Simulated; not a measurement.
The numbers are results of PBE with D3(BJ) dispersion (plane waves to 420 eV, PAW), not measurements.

Electrostatic potential energy of an electron, averaged over planes parallel to the surface, in eV from the Fermi level, for H2 on graphene, one in a 3x3 cell, started at the site 'top C':

(z (Å), V (eV)): (5.05, 4.25); (5.34, 4.25); (5.64, 4.25); (5.94, 4.25); (6.23, 4.25); (6.53, 4.25); (6.83, 4.24); (7.12, 4.23); (7.42, 4.19); (7.72, 4.09); (8.02, 3.81); (8.31, 3.01); (8.61, 0.78); (8.91, -5.71); (9.20, -20.00); (9.50, -28.28); (9.80, -19.98); (10.09, -5.69); (10.39, 0.78); (10.69, 3.01); (10.98, 3.80); (11.28, 4.08); (11.58, 4.16); (11.87, 4.13); (12.17, 3.97); (12.47, 3.37); (12.77, 3.21); (13.06, 3.88); (13.36, 4.12); (13.66, 4.21); (13.95, 4.24); (14.25, 4.25); (14.55, 4.26); (14.84, 4.26); (15.14, 4.26); (15.44, 4.26); (15.73, 4.26); (16.03, 4.26); (16.33, 4.26); (16.62, 4.26); (16.92, 4.26)

Set-up: 20 atoms; mesh 4x4x1; 0.05 eV smearing; dipole correction on; 1 atoms held, the rest relaxed; no symmetry held; no spin, no spin-orbit, no U. At the end no host atom lies within bonding distance. In D3-corrected PBE it is, or lies within 0.03 eV of, the lowest of the starts that converged.

The vacuum level lies 4.26 eV above the Fermi level over the top face and 4.25 eV above it under the bottom face.
